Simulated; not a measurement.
The parent structure is KF in the rock salt structure (space group Fm-3m, No. 225; a = 5.4207 Å). Axes: x, y, z lie along the cube axes.

One thing is altered: compressive biaxial strain of 0.42 % in the plane normal to [111], as in epitaxy on a mismatched substrate; the out-of-plane cell vector and the atoms relax.

Computed with Kohn–Sham DFT with the PBE functional, run with PAW and 420 eV plane waves, without spin-orbit coupling.

Give the band edges at the high-symmetry points of the new zone, measured from its valence-band maximum.


```
point  valence edge (eV)  conduction edge (eV)
-----  -----------------  --------------------
Γ                   0.00                  5.98
T                  -0.31                  8.89
H₂                 -0.17                  9.60
H₀                 -0.17                  9.60
L                  -0.32                  8.92
S₀                 -0.19                  8.88
S₂                 -0.19                  8.88
F                  -0.06                  8.18
```

The gap is 5.98 eV, direct at Γ.

No phonon test of stability was made. k-point labels follow each cell's own Brillouin zone.
